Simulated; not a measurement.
# Sensitivity of a calculation on Al₂GeF₂O₄ (Pnma, 36 atoms in the cell) to its settings

```yaml
crystal:
  lattice:
    - [9.17908, 0.00000, 0.00000]
    - [0.00000, 8.70505, 0.00000]
    - [0.00000, 0.00000, 4.85771]
  atoms:
    - { symbol: Al, position: [0.13260, 0.08170, 0.59200] }
    - { symbol: Al, position: [0.36740, 0.91830, 0.09200] }
    - { symbol: Al, position: [0.63260, 0.41830, 0.90800] }
    - { symbol: Al, position: [0.86740, 0.58170, 0.40800] }
    - { symbol: Al, position: [0.86740, 0.91830, 0.40800] }
    - { symbol: Al, position: [0.63260, 0.08170, 0.90800] }
    - { symbol: Al, position: [0.36740, 0.58170, 0.09200] }
    - { symbol: Al, position: [0.13260, 0.41830, 0.59200] }
    - { symbol: Ge, position: [0.43890, 0.25000, 0.40090] }
    - { symbol: Ge, position: [0.06110, 0.75000, 0.90090] }
    - { symbol: Ge, position: [0.93890, 0.25000, 0.09910] }
    - { symbol: Ge, position: [0.56110, 0.75000, 0.59910] }
    - { symbol: F, position: [0.75320, 0.05400, 0.59810] }
    - { symbol: F, position: [0.74680, 0.94600, 0.09810] }
    - { symbol: F, position: [0.25320, 0.44600, 0.90190] }
    - { symbol: F, position: [0.24680, 0.55400, 0.40190] }
    - { symbol: F, position: [0.24680, 0.94600, 0.40190] }
    - { symbol: F, position: [0.25320, 0.05400, 0.90190] }
    - { symbol: F, position: [0.74680, 0.55400, 0.09810] }
    - { symbol: F, position: [0.75320, 0.44600, 0.59810] }
    - { symbol: O, position: [0.24800, 0.25000, 0.45170] }
    - { symbol: O, position: [0.25200, 0.75000, 0.95170] }
    - { symbol: O, position: [0.74800, 0.25000, 0.04830] }
    - { symbol: O, position: [0.75200, 0.75000, 0.54830] }
    - { symbol: O, position: [0.03730, 0.25000, 0.77720] }
    - { symbol: O, position: [0.46270, 0.75000, 0.27720] }
    - { symbol: O, position: [0.53730, 0.25000, 0.72280] }
    - { symbol: O, position: [0.96270, 0.75000, 0.22280] }
    - { symbol: O, position: [0.99180, 0.08140, 0.29330] }
    - { symbol: O, position: [0.50820, 0.91860, 0.79330] }
    - { symbol: O, position: [0.49180, 0.41860, 0.20670] }
    - { symbol: O, position: [0.00820, 0.58140, 0.70670] }
    - { symbol: O, position: [0.00820, 0.91860, 0.70670] }
    - { symbol: O, position: [0.49180, 0.08140, 0.20670] }
    - { symbol: O, position: [0.50820, 0.58140, 0.79330] }
    - { symbol: O, position: [0.99180, 0.41860, 0.29330] }
```

Base run A: PBEsol, default PAW files made with PBE run with an electronic-structure code, self-consistent single point.

Its settings: basis.ecutwfc = 30.9 Ry; kpoints.mp_grid.grid = 3 3 6; hamiltonian.xc = pbesol; hamiltonian.pseudopotentials = {kind: paw} (the program's default PAW files); scf.occupations.method = cold; scf.occupations.width = 0.0073 Ry.

The starting cell comes from a database of published, mostly measured structures (it also holds non-ambient and calculated ones), without a prior relaxation at this level. Its lattice was rescaled by a random factor within 2.5 % of one. In the base run, with a pressure of about -9 GPa the cell is away from its equilibrium volume at this level. The program's pressure includes its estimate of the finite-basis (Pulay) stress.

ΔF is the free energy per atom less that of run A. A dash stands where there is no value to compare (another energy zero or no entropy term, no result, no spin, no clean gap, or a mesh too coarse for one). Absolute energies have different zeros for different potentials, functionals, Hubbard and dispersion terms and are not compared across them.

Run A gave: pressure (GPa) -9.43; largest force (eV/Å) 0.991; gap on the mesh (eV) 3.580; k-points 16.

Runs:
- B: kpoints.mp_grid.grid: 3 3 6 → 2 2 3
- C: hamiltonian.dispersion: default → d3bj [PBEsol-D3BJ]
- D: scf.convergence.dr2_threshold: default (1e-07 eV) → 1e-08 eV
- E: crystal.symmetry.detect: default → false
- F: scf.mixing.preconditioner: default (the program chose Resta) → kerker
- G: scf.mixing.algorithm: default (the program chose MSR1) → broyden

Q: What does run C change against A?

A: The pressure goes from -9.43 to -11.35 GPa, the largest force hardly changes (0.991 to 0.988 eV/Å) and the gap on the mesh stays at 3.580 eV.

```json
[
 {"run": "A", "ΔF (meV/atom)": "0.00", "pressure (GPa)": "-9.43", "largest force (eV/Å)": "0.991", "gap on the mesh (eV)": "3.580", "k-points": "16"},
 {"run": "B", "ΔF (meV/atom)": "0.12", "pressure (GPa)": "-9.44", "largest force (eV/Å)": "0.992", "gap on the mesh (eV)": "3.580", "k-points": "8"},
 {"run": "C", "ΔF (meV/atom)": "–", "pressure (GPa)": "-11.35", "largest force (eV/Å)": "0.988", "gap on the mesh (eV)": "3.580", "k-points": "16"},
 {"run": "D", "ΔF (meV/atom)": "0.00", "pressure (GPa)": "-9.43", "largest force (eV/Å)": "0.991", "gap on the mesh (eV)": "3.580", "k-points": "16"},
 {"run": "E", "ΔF (meV/atom)": "0.00", "pressure (GPa)": "-9.43", "largest force (eV/Å)": "0.991", "gap on the mesh (eV)": "3.580", "k-points": "28"},
 {"run": "F", "ΔF (meV/atom)": "0.00", "pressure (GPa)": "-9.43", "largest force (eV/Å)": "0.991", "gap on the mesh (eV)": "3.580", "k-points": "16"},
 {"run": "G", "ΔF (meV/atom)": "0.00", "pressure (GPa)": "-9.43", "largest force (eV/Å)": "0.991", "gap on the mesh (eV)": "3.580", "k-points": "16"}
]
```

Keys are those of the program.
